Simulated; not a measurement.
Start from Ba in the bcc (W type) structure (space group Im-3m, No. 229; a = 5.020 Å).

The other end (x = 1) is Be in the bcc (W type) structure (space group Im-3m, No. 229; a model cell, its experimental status unchecked): 7.81 Å³/atom, gap zero; this end may not be an ambient phase.

Method: PBE/PAW, no SOC.

For the base:

The shortest interatomic distance is 8.215 bohr.

The change: Be replaces 66.7 % of the Ba, ordered in a cell of 3 atoms (starting symmetry P-3m1) and fully relaxed.

Starting cell:

```
CELL_PARAMETERS angstrom
     -1.87326     1.87326     1.87326
     -3.74652    -3.74652     0.00000
      3.74652     0.00000     3.74652
ATOMIC_POSITIONS crystal
  Be 0.00000 0.00000 0.00000
  Ba 0.66667 0.33333 0.66667
  Be 0.33333 0.66667 0.33333
```

**Question.** What does the calculation give for the shortest interatomic distance after the change?

**Answer.** The shortest interatomic distance shrinks by 3.831 bohr, from 8.215 bohr to 4.384 bohr.

**Question.** Estimate the effect on the mixing energy.

**Answer.** The mixing energy comes out as +0.52 eV/atom (to 0.01 eV only: unlike meshes or grids) (against an end that may be hypothetical).

**Question.** What does the calculation give for the deviation of the volume from the linear after the change?

**Answer.** The deviation of the volume from the linear (Vegard-type) interpolation amounts to -11.8 %.

Each cell is one ordered arrangement of few atoms, which overstates ordering effects compared with a random alloy. Stability against distortions was not tested. Under x(Be) = 0.667, 3 atoms, P-3m1 the cell changed shape so far that it is another structure. This is not the structure that Be has at room temperature and ambient pressure.
